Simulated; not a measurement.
Given:

Host crystal: rock-salt MgO, with a band gap (PBE, scalar-relativistic without spin-orbit coupling).

End structure of OH on the 1x1 (100) surface of rock-salt MgO (cut with top plane Mg + O), one in a 2x2 cell, started at the site 'top Mg':

```xyz
34
Lattice="6.0155 0.0000 0.0000 0.0000 6.0155 0.0000 0.0000 0.0000 25.5000" Properties=species:S:1:pos:R:3 pbc="T T T"
Mg     1.5039     1.5039     9.5840
Mg     1.5039     4.5116     9.5840
Mg     4.5116     1.5039     9.5840
Mg     4.5116     4.5116     9.5840
O      0.0000     0.0000     9.5346
O      0.0000     3.0078     9.5346
O      3.0078     0.0000     9.5346
O      3.0078     3.0078     9.5346
Mg     0.0000     0.0000    11.6812
Mg     0.0000     3.0078    11.6812
Mg     3.0078     0.0000    11.6812
Mg     3.0078     3.0078    11.6812
O      1.5039     1.5039    11.6908
O      1.5039     4.5116    11.6908
O      4.5116     1.5039    11.6908
O      4.5116     4.5116    11.6908
Mg     1.5041     1.4884    13.7962
Mg     1.5041     4.5271    13.7962
Mg     4.5118     1.4772    13.8405
Mg     4.5118     4.5383    13.8405
O      0.0019     0.0000    13.8234
O     -0.0098     3.0078    13.8034
O      3.0062     0.0000    13.8234
O      3.0179     3.0078    13.8035
Mg     0.0218     0.0000    16.0718
Mg    -0.0333     3.0078    15.9002
Mg     2.9871     0.0000    16.0718
Mg     3.0413     3.0078    15.9002
O      1.5039     1.5959    15.8689
O      1.5039     4.4196    15.8689
O      4.5119     1.5046    16.0003
O      4.5119     4.5109    16.0003
O      1.5067     0.0000    17.6886
H      1.5091     0.0000    18.6634
```

Model: 34-atom slab, 6.4 Å thick at the start under the adsorbate (thin: gaps and levels are the slab's own), 3x3x1 mesh, Fermi-Dirac 0.01 eV, dipole correction, single point; on the structure that PBE left under its start's symmetry; spin-polarised, ending with about 1.0 μB a cell; orders that need a larger cell were not tried, no spin-orbit, no U, no dispersion correction. The program's check for a lower electronic state was not made. It is one chosen start, not shown to be the lowest state of the adsorbate.

A negative adsorption energy means that the adsorbate is more stable on the surface than in its reference.

Problem. What is the computed change of the step from the bottom to the top vacuum level, against the clean slab (r2SCAN, at the PBE geometry and the start's symmetry run with an electronic-structure code)?

Solution. -0.44 eV

Problem. Estimate the adsorption energy against H2O(g) − ½ H2(g) at the same level that r2SCAN, at the PBE geometry and the start's symmetry returns for this input.

Solution. 2.10 eV
